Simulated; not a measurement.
**Competing hops of Al-vacancy pair in zinc-blende InP, charge state -3**

Defect migration in zinc-blende InP: Al-vacancy pair (Al on one host In site, one In site vacant), charge state -3. The numbers are results of PBE, PAW (plane waves to 420 eV), not measurements.

64-site cell at the relaxed PBE lattice, one k-point at (0.250, 0.250, 0.250), smearing 0.05 eV, spin-restricted, no finite-size correction. No zero-point or tunnelling terms. PBE gaps are too small, and in this host the defect's levels may merge with the bands. The charge state is imposed; whether it is stable for some Fermi level was not computed. Forms of the defect that were not tried may lie lower.

Barriers: single points on a 2×2×2 k-point mesh shifted by half a step at the bands' geometries (they differ from the bands' own by up to 0.08 eV, and are uncertain by about as much).

| Route | Start site over the lowest site run (eV) | Hop (Å) | Forward barrier (eV) | Backward barrier (eV) | Neighbours at the start | Neighbours at the saddle | Saddle order | Forward, on the band's own sampling (eV) |
|---|---|---|---|---|---|---|---|---|
| one In atom jumps into the vacancy from a nearby In site (Al-vacancy distance between ideal sites 4.21 Å throughout) | 0.04 | 3.96 | 1.40 | 1.40 | P at 2.54, P at 2.62, 2 P at 2.63 Å | P at 2.49, P at 2.76, P at 2.79, P at 3.01, P at 3.12 Å | not checked | 1.44 |
| one In atom jumps into the vacancy from a nearby In site (Al-vacancy distance between ideal sites 4.21 Å throughout) | 0.04 | 3.90 | 1.51 | 1.51 | P at 2.56, 2 P at 2.61, P at 2.64 Å | P at 2.51, P at 2.79, P at 2.84, P at 3.00, P at 3.06 Å | not checked | 1.43 |
| one In atom jumps into the vacancy from a nearby In site (Al-vacancy distance between ideal sites 4.21 → 8.43 Å) | 0.04 | 4.01 | 1.59 | 1.62 | P at 2.55, P at 2.62, 2 P at 2.63 Å | P at 2.50, 2 P at 2.81, 2 P at 3.05 Å | not checked, on a symmetry element | 1.52 |

Paths come from CI-NEB runs.  A band can be held on a symmetry element, so unchecked saddle points there may be too high.

The whole set of runs took roughly 6 core-hours.
